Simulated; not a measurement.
MoSe2: response to strain

Base system: MoSe₂ in the 2H-MoS2 type structure (space group P6_3/mmc, No. 194; a = 3.228 Å, c = 12.346 Å; layered, stacked along the Cartesian z axis). Axes: x lies along a and z along c of the hexagonal cell.

Strains are applied to the cell and any free atomic positions relax; under biaxial strain the out-of-plane vector relaxes too.

The values are results of Kohn–Sham DFT with the PBEsol-D3(BJ) functional, run with PAW and 420 eV plane waves, no spin-orbit coupling, earlier PAW set, not measurements.

Notes on the quantities. pressure: mean of the normal stresses, compression positive.

```csv
change,shortest interatomic distance,out-of-plane strain,smallest direct gap,pressure
base,4.729 bohr,–,1.54 eV,0.00 GPa
"biaxial strain −2.23 %, plane normal [001], relaxed out of plane",4.706 bohr,___,1.35 eV,3.97 GPa
"biaxial strain −1.00 %, plane normal [001], relaxed out of plane",___,+0.43 %,1.45 eV,1.69 GPa
"biaxial strain +2.14 %, plane normal [001], relaxed out of plane",4.754 bohr,___,1.35 eV,-3.23 GPa
```

**Question.** What belongs in the blanks?

**Answer.** 
- biaxial strain −2.23 %, plane normal [001], relaxed out of plane, out-of-plane strain: +0.97 %
- biaxial strain −1.00 %, plane normal [001], relaxed out of plane, shortest interatomic distance: 4.719 bohr
- biaxial strain +2.14 %, plane normal [001], relaxed out of plane, out-of-plane strain: -0.88 %

No phonon test of stability was made.
